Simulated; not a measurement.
**Response to strain in Mg2Si**

The parent structure is Mg$_{2}$Si (space group Fm-3m, No. 225).

```yaml
crystal:
  lattice:
    - [0.00000, 3.18221, 3.18221]
    - [3.18221, 0.00000, 3.18221]
    - [3.18221, 3.18221, 0.00000]
  atoms:
    - { symbol: Si, position: [0.00000, 0.00000, 0.00000] }
    - { symbol: Mg, position: [0.25000, 0.25000, 0.25000] }
    - { symbol: Mg, position: [0.75000, 0.75000, 0.75000] }
```

Cartesian axes are those of the cell as printed.

Strains are applied to the cell and any free atomic positions relax; under biaxial strain the out-of-plane vector relaxes too; under stress the whole cell relaxes.

The values are results of PBE, no spin-orbit coupling, earlier PAW set, not measurements.

### Question
Only one of these has no band gap. Which?
A) isotropic strain +5.93 %
B) tensor shear ε_xy = +0.32 %
C) biaxial strain −3.83 %, plane normal [001], relaxed out of plane
D) uniaxial stress, 5 GPa tension along x
E) isotropic strain +3.99 %

### Answer
C, biaxial strain −3.83 %, plane normal [001], relaxed out of plane. Computed: tensor shear ε_xy = +0.32 %: 0.19 eV; biaxial strain −3.83 %, plane normal [001], relaxed out of plane: zero; uniaxial stress, 5 GPa tension along x: 0.10 eV; isotropic strain +5.93 %: 0.15 eV; isotropic strain +3.99 %: 0.24 eV

A case with no gap was solved on a k-mesh chosen for an insulator, which is coarse for it. Stability under load was not tested beyond the relaxation. All final runs are without spin polarisation. The zero or small gap of Mg2Si can change with the level of theory.
